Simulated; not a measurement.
What biaxial strain +3.05 %, plane normal [001], relaxed out of plane does to ZnS

Base system: ZnS in the zinc blende structure (space group F-43m, No. 216; a = 5.443 Å). Axes: x, y, z lie along the cube axes.

One thing is altered: biaxial strain +3.05 %, plane normal [001], relaxed out of plane (Cartesian); in-plane vectors clamped, the third vector and the atoms free.

All numbers come from PBE/PAW, no spin-orbit coupling, earlier PAW set. Settings: 10×10×10 k-points, 0.05 eV Fermi–Dirac smearing.

Volume per atom: 20.64 Å³ (base 20.16 Å³)
Shortest interatomic distance: 2.378 Å (base 2.357 Å)
Energy relative to the base (free energy F): +9.7 meV/atom
Pressure (mean of the normal stresses, compression positive): -1.65 GPa (base 0.01 GPa)
Band gap: 1.77 eV (base 2.01 eV)
Gap character: direct at Γ (base direct at Γ)
Electron mass: 0.16 mₑ (at Γ) (base 0.17 mₑ (at Γ))
Hole mass: 0.18 mₑ out of plane, 0.72 mₑ in plane (at Γ)
Valence-band top at Γ (three highest levels, from the VBM): 0.00, -0.20, -0.20 eV (base 0.00, 0.00, 0.00 eV)
Valley order (the lowest conduction-band minima on the path, energy above the VBM, named in the base's zone): Γ 1.77 eV; L along [1-1-1] 3.03 eV; X along [001] 3.19 eV (base Γ 2.01 eV; L along ⟨111⟩ 3.26 eV; X along ⟨100⟩ 3.45 eV)
Out-of-plane strain: -3.58 %
Ratio −ε⊥/ε∥: 1.17
Mean in-plane stress (compression positive): -2.5 GPa

Masses are band curvatures over ±0.01 Å⁻¹ around the edge. Whether these cells are dynamically stable was not tested. Labels are those of the standard path for the cell's own space group.
